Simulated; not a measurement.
A 64-atom cell of Li on the Si site in 3C silicon carbide, charge 0, off equilibrium (a step of a relaxation). Method: PBE, PAW (plane waves to 420 eV). 2×2×2 shifted k-points, spin-polarised from a moment of 1 μB. The relaxation began from the geometry relaxed at the charge before, with small random moves. Other starts of this defect can end lower.

```
64
Lattice="8.760 0.000 0.000 0.000 0.000 -8.760 0.000 8.760 0.000" Properties=species:S:1:pos:R:3 pbc="T T T"
Li     0.001     0.033     0.019
Si     0.025     2.175    -2.167
Si     2.177     2.152     0.003
Si     2.166    -0.033    -2.177
C      1.126     3.309    -1.087
C      1.080     1.074    -3.306
C      3.257     1.118    -1.098
C      3.281     3.286    -3.284
Si    -0.002     4.383     0.006
Si     0.033     6.576    -2.206
Si     2.194     6.566    -0.036
Si     2.194     4.386    -2.187
C      1.171     7.551    -1.213
C      1.093     5.465    -3.298
C      3.300     5.470    -1.093
C      3.294     7.668    -3.299
Si    -0.003    -0.003    -4.378
Si    -0.018     2.213    -6.569
Si     2.189     2.196    -4.381
Si     2.168     0.023    -6.546
C      1.100     3.298    -5.459
C      1.209     1.217    -7.590
C      3.292     1.101    -5.462
C      3.296     3.303    -7.661
Si    -0.002     4.386    -4.378
Si     0.011     6.576    -6.541
Si     2.191     6.569    -4.379
Si     2.193     4.384    -6.569
C      1.062     7.657    -5.474
C      1.127     5.464    -7.678
C      3.289     5.474    -5.469
C      3.256     7.662    -7.644
Si     4.385     0.001     0.005
Si     4.381     2.196    -2.189
Si     6.590     2.209    -0.028
Si     6.599     0.003    -2.209
C      5.460     3.296    -1.091
C      5.469     1.097    -3.292
C      7.580     1.167    -1.194
C      7.661     3.300    -3.298
Si     4.381     4.384    -0.002
Si     4.379     6.579    -2.186
Si     6.572     6.544     0.017
Si     6.567     4.382    -2.185
C      5.485     7.642    -1.070
C      5.479     5.479    -3.286
C      7.649     5.479    -1.127
C      7.691     7.672    -3.262
Si     4.384     0.004    -4.375
Si     4.375     2.188    -6.573
Si     6.568     2.187    -4.376
Si     6.565     0.022    -6.550
C      5.478     3.286    -5.477
C      5.455     1.097    -7.630
C      7.670     1.079    -5.441
C      7.637     3.302    -7.641
Si     4.378     4.377    -4.378
Si     4.382     6.572    -6.564
Si     6.574     6.575    -4.384
Si     6.574     4.387    -6.572
C      5.466     7.667    -5.467
C      5.466     5.467    -7.668
C      7.667     5.468    -5.457
C      7.551     7.595    -7.578
```

Task: Which atoms (counted from 1) feel the largest forces, and how much energy is released by the end of this relaxation?

Result: 
```tsv
atom	Fx	Fy	Fz	size (eV/Å)
C22	-0.89	-0.27	1.37	1.66
Si3	0.53	1.33	-0.52	1.52
Si26	-0.13	-0.07	-1.23	1.24
C64	0.14	-0.85	0.79	1.17
Si10	-1.06	-0.43	0.14	1.16
Si35	-0.50	-0.65	0.76	1.12
```
Relaxation lowers the energy by 0.49 eV.
